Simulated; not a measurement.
**Response to strain in Pd**

Take Pd in the fcc (Cu type) structure (space group Fm-3m, No. 225; a = 3.9455 Å; relaxed with 0.1 eV smearing) as the base. Axes: x, y, z lie along the cube axes.

Strains are applied to the cell and any free atomic positions relax; under biaxial strain the out-of-plane vector relaxes too.

Level of theory: PBE, PAW, 420 eV (no spin-orbit coupling).

Candidates:
(a) biaxial strain −0.42 %, plane normal [111], relaxed out of plane
(b) biaxial strain −0.83 %, plane normal [111], relaxed out of plane
(c) biaxial strain −2.08 %, plane normal [111], relaxed out of plane
(d) biaxial strain −1.67 %, plane normal [111], relaxed out of plane
(e) biaxial strain +2.50 %, plane normal [111], relaxed out of plane

Order them by out-of-plane strain, highest first.

(c) biaxial strain −2.08 %, plane normal [111], relaxed out of plane (+1.92 %), (d) biaxial strain −1.67 %, plane normal [111], relaxed out of plane (+1.53 %), (b) biaxial strain −0.83 %, plane normal [111], relaxed out of plane (+0.75 %), (a) biaxial strain −0.42 %, plane normal [111], relaxed out of plane (+0.38 %), (e) biaxial strain +2.50 %, plane normal [111], relaxed out of plane (-2.18 %)

No phonon test of stability was made. All final runs are without spin polarisation. Pd lies near a magnetic instability that expansion can trigger; it was not tested.
